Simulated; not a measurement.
```yaml
crystal:
  lattice:
    - [4.82017, 0.00000, 0.00000]
    - [0.00000, 4.82017, 0.00000]
    - [0.00000, 0.00000, 35.35328]
  atoms:
    - { symbol: Zn, position: [0.00000, 0.00000, 0.00344] }
    - { symbol: Te, position: [0.50000, 0.00000, 0.04194] }
    - { symbol: Zn, position: [0.50000, 0.50000, 0.08033] }
    - { symbol: Te, position: [0.00000, 0.50000, 0.11877] }
    - { symbol: Zn, position: [0.00000, 0.00000, 0.15717] }
    - { symbol: Te, position: [0.50000, 0.00000, 0.19557] }
    - { symbol: Zn, position: [0.50000, 0.50000, 0.23398] }
    - { symbol: Te, position: [0.00000, 0.50000, 0.27238] }
    - { symbol: Zn, position: [0.00000, 0.00000, 0.31082] }
    - { symbol: Te, position: [0.50000, 0.00000, 0.34921] }
    - { symbol: Zn, position: [0.50000, 0.50000, 0.38771] }
    - { symbol: Te, position: [0.00000, 0.50000, 0.42585] }
    - { symbol: Cd, position: [0.00000, 0.00000, 0.47096] }
    - { symbol: Te, position: [0.50000, 0.00000, 0.51585] }
    - { symbol: Cd, position: [0.50000, 0.50000, 0.56077] }
    - { symbol: Te, position: [0.00000, 0.50000, 0.60569] }
    - { symbol: Cd, position: [0.00000, 0.00000, 0.65063] }
    - { symbol: Te, position: [0.50000, 0.00000, 0.69557] }
    - { symbol: Cd, position: [0.50000, 0.50000, 0.74052] }
    - { symbol: Te, position: [0.00000, 0.50000, 0.78546] }
    - { symbol: Cd, position: [0.00000, 0.00000, 0.83037] }
    - { symbol: Te, position: [0.50000, 0.00000, 0.87530] }
    - { symbol: Cd, position: [0.50000, 0.50000, 0.92019] }
    - { symbol: Te, position: [0.00000, 0.50000, 0.96530] }
```

Method: PBE (plane waves to 420 eV, PAW). Scalar-relativistic, without spin–orbit coupling; with elements this heavy it can move edges by tenths of an eV. Its k-point mesh 5×5×1, Fermi–Dirac width 0.01 eV.

Q: This cell holds two materials in layers. Name them, and give its gap and band alignment.

A: A (001) superlattice of 6 double layers of ZnTe and 6 of CdTe (both in the zinc blende type), in-plane lattice that of CdTe strained by +3 %; the cell holds Zn6Te12Cd6. Offsets are the edge of CdTe less that of ZnTe.
| Quantity | Value |
|---|---|
| strain of bulk ZnTe held on this lattice, in plane and along the normal | +10.30 %, then -12.01 % |
| strain of bulk CdTe held on this lattice, in plane and along the normal | +3.01 %, then -3.95 % |
| PBE gap of the superlattice over the mesh and listed points off it | 0.34 eV |
| valence offset, CdTe less ZnTe (PBE) | -0.18 eV |
| conduction offset, CdTe less ZnTe (PBE) | -0.05 eV |
